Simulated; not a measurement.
Defect migration in ScPd (Pm-3m): Pd vacancy, neutral cell. The step: one Pd atom jumps into the vacancy from a nearby Pd site; the atom moves 3.40 Å along (-1.03, 0.00, 0.00) of the unit cell; the moving atom starts with neighbours Pd at 3.22, 2 Pd at 3.32, 2 Pd at 3.35; 4 Sc at 2.85, 4 Sc at 2.88 Å and ends with Pd at 3.22, 2 Pd at 3.32, 2 Pd at 3.35; 4 Sc at 2.85, 4 Sc at 2.88 Å. DFT values are from the program (plane-wave PAW, 420 eV unless said) in a cell of 36 host sites, spin-restricted, static, with no finite-size correction. Forms of the defect that were not tried may lie lower. For the PBE band: the saddle point's order was not checked, and it lies on a symmetry element of the cell, where a band can be held.

```json
[
 {"Level": "CHGNet universal potential (has no charge state), its own band", "Forward barrier (eV)": "1.14", "Cost of the band or of the saddle's single point": "-"},
 {"Level": "PBE, a 2×2×3 k-point mesh shifted by half a step, band relaxed", "Forward barrier (eV)": "1.81", "Cost of the band or of the saddle's single point": "very roughly 30 core-minutes"},
 {"Level": "PBE, a 3×3×4 k-point mesh shifted by half a step, same geometries", "Forward barrier (eV)": "1.99", "Cost of the band or of the saddle's single point": "roughly 4 core-minutes"},
 {"Level": "r2SCAN at 500 eV, a 2×2×3 k-point mesh shifted by half a step, same geometries", "Forward barrier (eV)": "1.82", "Cost of the band or of the saddle's single point": "about 3 core-minutes (a rough figure)"}
]
```

The program is a code for electronic structure.
